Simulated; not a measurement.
Consider CoSi (space group P2_13, No. 198; a = 4.383 Å; non-magnetic). Axes: x, y, z lie along the cube axes.

Method: plane-wave PAW DFT at the r2SCAN level (unnamed code 500 eV), spin-orbit coupling left out, earlier PAW set.

Base values:

The pressure is 0.0 GPa. The shortest interatomic distance is 2.292 Å and the band gap comes out as zero.

One thing is altered: a pure shear with ε_xz = ε_zx = -0.0270, atoms relaxed at fixed cell.

Q: What happens to the pressure, largest internal atomic displacement, shortest interatomic distance, band gap and energy relative to the base?

A: The pressure (mean of the normal stresses, compression positive) goes from zero to 0.5 GPa; the largest internal atomic displacement amounts to 0.014 Å; the shortest interatomic distance drops by 0.031 Å, from 2.292 Å to 2.261 Å; the band gap stays zero; the energy rises by 13 meV/atom.

The cells carry an imposed strain or load. Whether these cells are dynamically stable was not tested. Starting moments died away, wholly or in part, for the base; another magnetic solution may exist. The final runs are not spin-polarised. CoSi is a semimetal, so a zero gap is expected.
